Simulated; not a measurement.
Several settings converged on CoO (R3m, 4 atoms in the cell)

```yaml
crystal:
  lattice:
    - [4.23870, 2.11935, 2.11935]
    - [2.11935, 4.23870, 2.11935]
    - [2.11935, 2.11935, 4.23870]
  atoms:
    - { symbol: Co, position: [0.00341, 0.00341, 0.00341], spin: 3.0 }
    - { symbol: Co, position: [0.50000, 0.50000, 0.50000], spin: -3.0 }
    - { symbol: O, position: [0.25000, 0.25000, 0.25000] }
    - { symbol: O, position: [0.75000, 0.75000, 0.75000] }
```
(The spins are starting values, not results.)

Base method: PBE (plane waves, PAW). Without a Hubbard U, PBE makes this antiferromagnetic cell a metal, while real CoO is an insulator. The k-point meshes below are therefore those that the metallic state needs.

Base settings: basis.ecutwfc = 420 eV; kpoints.mp_grid.grid = 10 10 10; hamiltonian.xc = pbe; hamiltonian.pseudopotentials = {kind: paw} (the program's default PAW files); magnetization.spin_polarized = true; scf.occupations.method = fermi_dirac; scf.occupations.width = 0.05 eV.

The count of work is k-points × plane waves × bands × iterations; it is no time. 

**The k-point mesh**

Only quantities that move along the ladder and can be compared are tabulated.

| kpoints.mp_grid.grid | free energy less the last step's (meV/atom) | pressure (GPa) | largest difference of a force vector from the last step's (eV/Å) | count of work / last |
|---|---|---|---|---|
| 2 2 2 | 55.85 | -2.87 | 0.157 | 0.0094 |
| 3 3 3 | 13.22 | -0.02 | 0.005 | 0.018 |
| 4 4 4 | 3.63 | -0.75 | 0.028 | 0.032 |
| 6 6 6 | 0.90 | -1.19 | 0.002 | 0.093 |
| 10 10 10 | -0.07 | -1.19 | 0.001 | 0.37 |
| 11 11 11 | 0.00 | -1.18 | 0.000 | 0.42 |
| 15 15 15 | 0.00 | -1.18 | 0.000 | 1.0 |

Coarsest kpoints.mp_grid.grid that holds the free energy within 2 meV/atom of the last step, with all finer ones: 6 6 6, at 0.093 of the last step's count of work; the step before is off by 3.6 meV/atom.

Coarsest kpoints.mp_grid.grid that holds the pressure within 0.2 GPa of the last step, with all finer ones: 6 6 6, at 0.093 of the last step's count of work; the step before is off by 0.43 GPa.

Coarsest kpoints.mp_grid.grid that holds the forces within 0.01 eV/Å of the last step, with all finer ones: 6 6 6, at 0.093 of the last step's count of work; the step before is off by 0.028 eV/Å.

**The k-point mesh at a smearing width of 0.02 eV**

In this ladder: scf.occupations.width = 0.02 eV.

Only quantities that move along the ladder and can be compared are tabulated.

| kpoints.mp_grid.grid | free energy less the last step's (meV/atom) | pressure (GPa) | largest difference of a force vector from the last step's (eV/Å) | count of work / last |
|---|---|---|---|---|
| 5 5 5 | 2.25 | -1.45 | 0.053 | 0.016 |
| 8 8 8 | 0.24 | -0.62 | 0.024 | 0.052 |
| 12 12 12 | -0.05 | -0.91 | 0.015 | 0.16 |
| 17 17 17 | 0.02 | -0.84 | 0.005 | 0.50 |
| 21 21 21 | 0.00 | -0.84 | 0.000 | 1.0 |

Coarsest kpoints.mp_grid.grid that holds the pressure within 0.1 GPa of the last step, with all finer ones: 12 12 12, at 0.16 of the last step's count of work; the step before is off by 0.22 GPa.

Coarsest kpoints.mp_grid.grid that holds the forces within 0.01 eV/Å of the last step, with all finer ones: 17 17 17; the step before is off by 0.015 eV/Å.

Coarsest kpoints.mp_grid.grid that holds the free energy within 0.5 meV/atom of the last step, with all finer ones: 8 8 8, at 0.052 of the last step's count of work; the step before is off by 2.3 meV/atom.

**The k-point mesh at a smearing width of 0.3 eV**

In this ladder: scf.occupations.width = 0.3 eV.

Only quantities that move along the ladder and can be compared are tabulated.

```tsv
kpoints.mp_grid.grid	free energy less the last step's (meV/atom)	count of work / last
5 5 5	0.88	0.034
8 8 8	0.02	0.13
12 12 12	-0.01	0.39
17 17 17	0.00	1.0
```

Coarsest kpoints.mp_grid.grid that holds the free energy within 0.5 meV/atom of the last step, with all finer ones: 8 8 8, at 0.13 of the last step's count of work; the step before is off by 0.88 meV/atom.

On the base run: the starting cell has typed, rounded lattice constants, without a prior relaxation at this level. Its lattice was rescaled by up to half a per cent. One atom was moved a little off its site on purpose. The magnetic order is the one reached from the typed start; others were not searched systematically. The program's pressure includes its estimate of the finite-basis (Pulay) stress.

Keys are those of the program.
